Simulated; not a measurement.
# MoF6 adsorbed on different surfaces

The numbers are results of PBE-D3(BJ) (plane waves to 420 eV, PAW), not measurements. Energies are static, against the free molecule and the relaxed surface, one molecule a surface cell, each from one prepared geometry; negative means bound. Cells are small and meshes coarse, so shifts of a tenth of an eV are possible. Spin was allowed only where an open shell was expected (on metallic slabs mostly not); no spin-orbit coupling or Hubbard U.

```csv
surface,adsorption energy (eV),of which D3 dispersion (eV)
"alpha-Al2O3(0001), fully hydroxylated",-0.45,-0.33
beta-cristobalite SiO2(111) with single silanols,-0.31,-0.24
beta-cristobalite SiO2(100) with geminal silanols,-0.35,-0.26
C(100)-2x1,-0.49,-0.39
Si(111):H with two OH,-0.52,-0.22
C(111):H,-0.69,-0.33
```

Task: By what factor does the residence time at 473 K on the strongest binder exceed that on the weakest, for equal prefactors?

Result: Residence times go as exp(-E_ads / kT) with kT = 0.0408 eV, so the ratio is exp((0.69 - 0.31) / 0.0408) = about 10^4.0, for C(111):H over beta-cristobalite SiO2(111) with single silanols.

The cristobalite slab is an idealised model of a hydroxylated silica surface, not a relaxed bulk phase.
